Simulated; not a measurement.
```yaml
crystal:
  lattice:
    - [7.79034, 0.00000, 0.00000]
    - [0.00000, 3.89517, 0.00000]
    - [0.00000, 0.00000, 34.33351]
  atoms:
    - { symbol: Mg, position: [0.00000, 0.00000, 0.99853] }
    - { symbol: Al, position: [0.50000, 0.00000, 0.00614] }
    - { symbol: P, position: [0.25182, 0.00000, 0.04263] }
    - { symbol: P, position: [0.74818, 0.00000, 0.04263] }
    - { symbol: Al, position: [0.25516, 0.50000, 0.08263] }
    - { symbol: Al, position: [0.74484, 0.50000, 0.08263] }
    - { symbol: P, position: [0.00000, 0.50000, 0.12146] }
    - { symbol: P, position: [0.50000, 0.50000, 0.12391] }
    - { symbol: Al, position: [0.00000, 0.00000, 0.16189] }
    - { symbol: Al, position: [0.50000, 0.00000, 0.16372] }
    - { symbol: P, position: [0.24748, 0.00000, 0.20283] }
    - { symbol: P, position: [0.75252, 0.00000, 0.20283] }
    - { symbol: Al, position: [0.24778, 0.50000, 0.24295] }
    - { symbol: Al, position: [0.75222, 0.50000, 0.24295] }
    - { symbol: P, position: [0.00000, 0.50000, 0.28380] }
    - { symbol: P, position: [0.50000, 0.50000, 0.28215] }
    - { symbol: Al, position: [0.00000, 0.00000, 0.32408] }
    - { symbol: Al, position: [0.50000, 0.00000, 0.32213] }
    - { symbol: P, position: [0.25454, 0.00000, 0.36312] }
    - { symbol: P, position: [0.74546, 0.00000, 0.36312] }
    - { symbol: Al, position: [0.24526, 0.50000, 0.40321] }
    - { symbol: Al, position: [0.75474, 0.50000, 0.40321] }
    - { symbol: P, position: [0.00000, 0.50000, 0.44173] }
    - { symbol: P, position: [0.50000, 0.50000, 0.44483] }
    - { symbol: Mg, position: [0.00000, 0.00000, 0.48357] }
    - { symbol: Al, position: [0.50000, 0.00000, 0.48393] }
    - { symbol: S, position: [0.26518, 0.00000, 0.52666] }
    - { symbol: S, position: [0.73482, 0.00000, 0.52666] }
    - { symbol: Mg, position: [0.25826, 0.50000, 0.56986] }
    - { symbol: Mg, position: [0.74174, 0.50000, 0.56986] }
    - { symbol: S, position: [0.00000, 0.50000, 0.61098] }
    - { symbol: S, position: [0.50000, 0.50000, 0.61497] }
    - { symbol: Mg, position: [0.00000, 0.00000, 0.65489] }
    - { symbol: Mg, position: [0.50000, 0.00000, 0.65782] }
    - { symbol: S, position: [0.24587, 0.00000, 0.69949] }
    - { symbol: S, position: [0.75413, 0.00000, 0.69949] }
    - { symbol: Mg, position: [0.24653, 0.50000, 0.74284] }
    - { symbol: Mg, position: [0.75347, 0.50000, 0.74284] }
    - { symbol: S, position: [0.00000, 0.50000, 0.78715] }
    - { symbol: S, position: [0.50000, 0.50000, 0.78482] }
    - { symbol: Mg, position: [0.00000, 0.00000, 0.83073] }
    - { symbol: Mg, position: [0.50000, 0.00000, 0.82797] }
    - { symbol: S, position: [0.25608, 0.00000, 0.87247] }
    - { symbol: S, position: [0.74392, 0.00000, 0.87247] }
    - { symbol: Mg, position: [0.25338, 0.50000, 0.91577] }
    - { symbol: Mg, position: [0.74662, 0.50000, 0.91577] }
    - { symbol: S, position: [0.00000, 0.50000, 0.95505] }
    - { symbol: S, position: [0.50000, 0.50000, 0.96310] }
```

Methods: PBE (plane waves to 420 eV, PAW); HSE06 (plane waves to 420 eV, PAW). Geometries and values that name no level are of the first. Scalar-relativistic, without spin–orbit coupling; PBE gaps are too small against experiment. Its k-point mesh 3×6×1, Fermi–Dirac width 0.01 eV. HSE06 ran on meshes of its own (5×5×4); its edges and gaps are taken over the mesh and over extra points off it, mostly where PBE has its edges.

Q: This cell holds two materials in layers. Name them, and give its gap and band alignment.

A: A (001) superlattice of 6 double layers of AlP and 6 of MgS (both in the zinc blende type), in-plane lattice that of AlP; at each interface one plane holds the two cations half and half, in a 2x1 pattern; the cell holds Mg12Al12P12S12 (MgS held in this type, which need not be the stable form). Offsets are the edge of MgS less that of AlP.
- strain of bulk MgS held on this lattice, in plane and along the normal = -3.33 %, then +4.25 %
- PBE gap of the superlattice over the mesh and listed points off it = 1.06 eV
- valence offset, MgS less AlP (PBE) = -2.05 eV
- valence offset, MgS less AlP (HSE06 edges on the PBE line-up) = -2.30 eV
